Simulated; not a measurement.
Functionals compared on N on the 1x1 (100) surface of rock-salt TiC (cut with top plane C + Ti), one in a 2x2 cell, started at the site 'bridge C-Ti (span 2.2 Å)', in the program (plane waves, PAW). The structure was relaxed with PBE; the other rows are single points on it, each with its references at the same level. Cutoff 420 eV (500 eV for r2SCAN).

Model: 33-atom slab, 6.6 Å thick at the start under the adsorbate (thin: gaps and levels are the slab's own), 5x5x1 mesh, Fermi-Dirac 0.1 eV, dipole correction, 16 atoms held, the rest relaxed; held to the start's symmetry, so lower structures may exist; no spin, no spin-orbit, no U, no dispersion correction. At the end it is bonded to C + 3 Ti. In PBE it is, or lies within 0.03 eV of, the lowest of the starts that converged. These notes are the PBE run's. Adsorption energies are against ½ N2(g). A negative adsorption energy means that the adsorbate is more stable on the surface than in its reference.

```tsv
functional	adsorption energy (eV)	work function of the top face (eV)	change of the work function (eV)	rough cost of the single point
PBE	-0.01	4.69	0.24	–
RPBE	0.19	4.54	0.25	about 3 core-minutes (a rough figure)
r2SCAN	?	?	?	about 6 core-minutes (a rough figure)
```

Fill in the missing entries.


- r2SCAN, adsorption energy (eV): -0.01
- r2SCAN, work function of the top face (eV): 4.74
- r2SCAN, change of the work function (eV): 0.23

The program is a first-principles code.
